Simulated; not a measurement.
A 129-atom cell of Ga vacancy + O on the N site + H interstitial + H interstitial in wurtzite GaN, charge 0, off equilibrium (a step of a relaxation). Level of theory: PBE, PAW (plane waves to 420 eV). 2×2×2 Γ-centred k-points, no spin polarisation. The relaxation began from host sites, with small random moves. Other starts of this defect can end lower.

```
129
Lattice="12.874 0.000 0.000 -6.437 11.149 0.000 0.000 0.000 10.486" Properties=species:S:1:pos:R:3 pbc="T T T"
Ga     0.001     1.858     5.245
Ga     1.615     0.929     2.618
N      0.005     1.858     1.980
N      1.609     0.930     4.595
Ga     0.006     1.858    10.495
Ga     1.608     0.932     7.868
N      0.002     1.859     7.220
N      1.616     0.928     9.841
Ga    -1.604     4.649     5.241
Ga     0.005     3.716     2.624
N     -1.603     4.646     1.979
N      0.003     3.716     4.599
Ga    -1.603     4.643    10.493
Ga     0.006     3.717     7.868
N     -1.601     4.652     7.215
N      0.005     3.714     9.842
Ga    -3.216     7.434     5.239
Ga    -1.605     6.504     2.619
N     -3.215     7.433     1.973
N     -1.607     6.505     4.594
Ga    -3.211     7.429    10.485
Ga    -1.605     6.501     7.867
N     -3.215     7.432     7.216
N     -1.603     6.502     9.841
Ga    -4.825    10.221     5.239
Ga    -3.213     9.290     2.619
N     -4.823    10.219     1.977
N     -3.216     9.291     4.596
Ga    -4.823    10.220    10.489
Ga    -3.222     9.290     7.865
N     -4.826    10.222     7.217
N     -3.214     9.291     9.837
Ga     3.218     1.858     5.239
Ga     4.835     0.932     2.607
N      3.223     1.857     1.970
N      4.824     0.925     4.592
Ga     3.232     1.857    10.481
Ga     4.808     0.920     7.860
N      3.208     1.857     7.216
N      4.840     0.929     9.819
Ga     1.613     4.646     5.244
Ga     3.224     3.715     2.619
N      1.614     4.644     1.976
N      3.222     3.716     4.595
Ga     1.615     4.643    10.488
Ga     3.221     3.716     7.863
N      1.613     4.643     7.218
N      3.223     3.715     9.837
Ga     0.003     7.431     5.240
Ga     1.613     6.503     2.622
N      0.004     7.429     1.978
N      1.612     6.502     4.597
Ga     0.008     7.432    10.493
Ga     1.613     6.500     7.869
N     -0.001     7.422     7.215
N      1.614     6.500     9.841
Ga    -1.606    10.216     5.239
Ga     0.008     9.289     2.616
N     -1.605    10.220     1.971
N      0.000     9.289     4.596
Ga    -1.603    10.220    10.486
Ga    -0.026     9.256     7.886
N     -1.599    10.227     7.214
N      0.002     9.284     9.844
Ga     6.420     1.873     5.202
Ga     8.045     0.927     2.605
N      6.436     1.862     1.971
N      8.035     0.939     4.623
Ga     6.491     1.831    10.431
O      6.255     1.967     7.143
N      8.070     0.919     9.865
Ga     4.828     4.650     5.242
Ga     6.439     3.714     2.608
N      4.832     4.646     1.970
N      6.441     3.727     4.591
Ga     4.835     4.638    10.481
Ga     6.437     3.745     7.862
N      4.824     4.658     7.217
N      6.444     3.710     9.821
Ga     3.219     7.434     5.244
Ga     4.831     6.503     2.619
N      3.224     7.430     1.979
N      4.829     6.506     4.595
Ga     3.220     7.433    10.491
Ga     4.827     6.509     7.869
N      3.221     7.427     7.219
N      4.832     6.500     9.842
Ga     1.603    10.225     5.227
Ga     3.217     9.291     2.622
N      1.613    10.211     1.989
N      3.218     9.293     4.603
Ga     1.620    10.255    10.465
Ga     3.243     9.271     7.880
N      1.604    10.121     7.204
N      3.231     9.283     9.847
Ga     9.657     1.866     5.228
Ga    11.268     0.930     2.623
N      9.666     1.862     1.991
N     11.264     0.931     4.601
Ga     9.630     1.826    10.476
Ga    11.292     0.915     7.886
N      9.733     1.917     7.199
N     11.278     0.927     9.847
Ga     8.053     4.649     5.241
Ga     9.661     3.716     2.615
N      8.049     4.646     1.969
N      9.658     3.721     4.593
Ga     8.054     4.641    10.481
Ga     9.674     3.751     7.892
N      8.048     4.636     7.213
N      9.665     3.719     9.847
Ga     6.439     7.432     5.240
Ga     8.050     6.504     2.618
N      6.441     7.433     1.976
N      8.050     6.504     4.594
Ga     6.439     7.431    10.487
Ga     8.047     6.506     7.864
N      6.439     7.432     7.217
N      8.050     6.503     9.837
Ga     4.826    10.223     5.237
Ga     6.440     9.291     2.622
N      4.832    10.218     1.980
N      6.438     9.292     4.600
Ga     4.832    10.215    10.493
Ga     6.443     9.288     7.867
N      4.831    10.219     7.221
N      6.446     9.289     9.841
H      7.974    -0.096     7.636
H      8.904     1.483     7.629
```

Q: Which atoms (counted from 1) feel the largest forces, and how much energy is released by the end of this relaxation?

A: 
```csv
atom,Fx,Fy,Fz,size (eV/Å)
Ga69,0.26,-0.17,0.14,0.34
Ga38,-0.22,-0.05,0.18,0.29
Ga77,-0.07,0.17,0.18,0.26
O70,0.14,-0.08,-0.19,0.25
Ga92,-0.03,0.23,0.03,0.23
```
Relaxation lowers the energy by 0.019 eV.
